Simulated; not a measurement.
Starting geometry of a relaxation of a model of amorphous Ti20O41Na2, as a machine-learned potential (CHGNet) left it. It is a model cell: composition and starting density were chosen by hand, and all elements were melted together.

```
Na2Ti20O41
1.0
    9.19687     0.00000     0.00000
    0.00000     9.19687     0.00000
    0.00000     0.00000     9.19687
Ti O Na
20 41 2
Direct
  0.67092   0.20188   0.18050
  0.39420   0.57227   0.25735
  0.03966   0.83571   0.68609
  0.11889   0.20480   0.78779
  0.92616   0.42098   0.26515
  0.87750   0.38347   0.91286
  0.66928   0.91547   0.76744
  0.43359   0.68219   0.60011
  0.00043   0.04553   0.13912
  0.59288   0.60585   0.94310
  0.05726   0.68915   0.38583
  0.49336   0.95004   0.05117
  0.02067   0.44015   0.59207
  0.32901   0.92963   0.37188
  0.73312   0.23008   0.54050
  0.36460   0.30307   0.50913
  0.06729   0.09566   0.45674
  0.31075   0.47863   0.84037
  0.54827   0.22251   0.82947
  0.17542   0.74287   0.02873
  0.49101   0.90746   0.26150
  0.49344   0.15265   0.09505
  0.03653   0.87887   0.46852
  0.86699   0.87058   0.76272
  0.63455   0.82249   0.95955
  0.31264   0.25805   0.83067
  0.32506   0.49523   0.62489
  0.69330   0.10911   0.70667
  0.23901   0.71729   0.27323
  0.72331   0.25471   0.95185
  0.73870   0.38718   0.20961
  0.50330   0.41708   0.91002
  0.98787   0.42520   0.07524
  0.49918   0.62478   0.41682
  0.02000   0.85033   0.09910
  0.10551   0.43385   0.80054
  0.11355   0.03287   0.68256
  0.92077   0.28870   0.73068
  0.05769   0.14384   0.97311
  0.49342   0.02667   0.84953
  0.37430   0.37989   0.32406
  0.77643   0.54987   0.88281
  0.35185   0.10227   0.47428
  0.13971   0.74488   0.83573
  0.09673   0.48293   0.39634
  0.15362   0.27006   0.56164
  0.00982   0.22240   0.28487
  0.80104   0.04834   0.16048
  0.87919   0.09937   0.49595
  0.89858   0.64025   0.28860
  0.62972   0.18836   0.37855
  0.17269   0.02123   0.27647
  0.84323   0.40114   0.49341
  0.44186   0.65564   0.81047
  0.54518   0.61072   0.13584
  0.53553   0.30302   0.62953
  0.30169   0.81271   0.54588
  0.31452   0.88203   0.02714
  0.60129   0.80741   0.62090
  0.26763   0.55191   0.03720
  0.01155   0.64407   0.59323
  0.25443   0.27090   0.12630
  0.69620   0.77762   0.34048
```

These are PBE, scalar-relativistic without spin-orbit coupling (plane waves to 420 eV, PAW) values and carry that method's errors. Sampling: the zone centre alone; Fermi-Dirac width 0.02 eV; no spin polarisation. The cell may change its shape at fixed volume.

Bonds are counted up to Ti-Ti 3.12 Å, Ti-O 2.64 Å, Ti-Na 3.39 Å, O-O 1.58 Å, O-Na 2.78 Å, Na-Na 3.65 Å. Two cations that share two anions don't count as bonded, nor two that share one unless they lie closer than Ti-Ti 3.04 Å, Ti-Na 3.30 Å, Na-Na 3.55 Å.

**Question.** What does the relaxation do?

**Answer.** The energy falls by 6 meV/atom in 16 steps, and the largest force component goes from 0.45 to 0.030 eV/Å. The calculation finished and met its thresholds. Stress components of up to 0.8 GPa stay. Mean coordination at one set of cut-offs (metal atoms count anions alone where O, N, F or Cl are present): Ti 5.45 to 5.55, O 2.90 to 2.98, Na 5.00 to 5.50.

**Question.** Which 12 atoms move most, and how (Å, apart from the cell's own change and a common shift)?

**Answer.** 
| atom | dx | dy | dz |
|---|---|---|---|
| O43 | -0.31 | 0.04 | -0.09 |
| O23 | 0.28 | 0.11 | -0.09 |
| Ti17 | 0.14 | 0.17 | -0.18 |
| O52 | -0.01 | 0.03 | -0.25 |
| Ti15 | 0.19 | -0.11 | 0.10 |
| O37 | 0.10 | -0.03 | 0.21 |
| O39 | -0.15 | 0.16 | -0.01 |
| O49 | 0.16 | -0.01 | 0.09 |
| O35 | -0.03 | -0.01 | -0.18 |
| O51 | 0.09 | -0.11 | 0.10 |
| Ti14 | -0.12 | -0.07 | -0.07 |
| Na62 | 0.06 | -0.13 | 0.02 |
